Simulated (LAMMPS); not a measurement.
Quenches at 1e+13 K/s across the composition of Au (fcc) with a share x of Au sites Pd; each row starts from its own melt temperature.

Computed with classical MD, pair style eam, the elements' _u3.eam files (universal-3 set of Foiles, Baskes and Daw) (LAMMPS).

```tsv
x	density	state
0.25	17.2 g/cm³ (one sample)	partly crystallised
0.5	15.6 g/cm³ (one sample)	partly crystallised
0.75	13.7 g/cm³ (one sample)	partly crystallised
```

Caution: the cell keeps the atom count and shape of the starting crystal, which eases freezing.
